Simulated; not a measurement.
**Cu3N: response to strain**

The reference is Cu3N (space group Pm-3m, No. 221; a = 3.7209 Å). Axes: x, y, z lie along the cube axes.

Strains are applied to the cell and any free atomic positions relax.

All numbers come from LDA, scalar-relativistic without spin-orbit coupling.

Notes on the quantities. pressure: mean of the normal stresses, compression positive; energy relative to the base: free energy F.

| variant | shortest interatomic distance | pressure | energy relative to the base |
|---|---|---|---|
| base | 1.860 Å | 0.0 GPa | 0 meV/atom |
| uniaxial strain ε_zz = −3.00 % | 1.805 Å | 5.2 GPa | +13 meV/atom |
| uniaxial strain ε_zz = −2.40 % | (withheld) | (withheld) | (withheld) |
| uniaxial strain ε_zz = −1.80 % | 1.827 Å | 2.9 GPa | +4.4 meV/atom |
| uniaxial strain ε_zz = −1.20 % | 1.838 Å | 1.9 GPa | +1.9 meV/atom |
| uniaxial strain ε_zz = −0.60 % | 1.849 Å | 0.9 GPa | +0.5 meV/atom |

Question: Some entries are withheld; estimate them.

Answer: 
- uniaxial strain ε_zz = −2.40 %, shortest interatomic distance: 1.816 Å
- uniaxial strain ε_zz = −2.40 %, pressure: 4.0 GPa
- uniaxial strain ε_zz = −2.40 %, energy relative to the base: +7.9 meV/atom

Whether these cells are dynamically stable was not tested. The final runs are not spin-polarised.
